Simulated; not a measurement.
# Step by step: formation energy of SiC (Pm-3n) from the elements

Subject: the formation energy of SiC (Pm-3n) from the elements. Reaction: C (graphite) + Si (diamond) → SiC (Pm-3n). A negative value means that the right-hand side lies lower. The value is per atom of the solid.

SiC (Pm-3n), 12 atoms in the cell; this is a structure built by hand that this text hasn't matched to a measured one. Conventional cell: a = 5.3238 Å, b = 5.3238 Å, c = 5.3238 Å, α = 90.00°, β = 90.00°, γ = 90.00°.

Setting: static, neutral cells (PAW) whose structures rest at the PBE+D3(BJ) level. The program runs with its default PAW set. Other levels take these structures. The lattices are those relaxed with PBE+D3(BJ), so at other levels the solids can be strained, which adds to the spread. A D4 dispersion term was computed beside r2SCAN and is taken off here; LDA was run without one.

Total energies of the cells in eV, at zero smearing width. They compare only within one column; the weights balance every element.

| cell | atoms | weight | r2SCAN | LDA |
|---|---|---|---|---|
| SiC (Pm-3n) | 12 | +1 | -5344.93232 | -5109.92738 |
| C (graphite) | 4 | −3/2 | -1006.66207 | -971.91362 |
| Si (diamond) | 2 | −3 | -1278.13086 | -1217.29451 |

r2SCAN: (-5344.93232) − 3/2 × (-1006.66207) − 3 × (-1278.13086) = -0.547 eV; dividing by 12 atoms gives -0.05 eV/atom.

LDA: (-5109.92738) − 3/2 × (-971.91362) − 3 × (-1217.29451) = -0.173 eV; dividing by 12 atoms gives -0.01 eV/atom.

What follows from the r2SCAN value: A formula unit of SiC has 2 atoms, so it forms with -0.0456 × 2 = -0.091 eV, or -8.8 kJ/mol at 96.485 kJ/mol per eV.
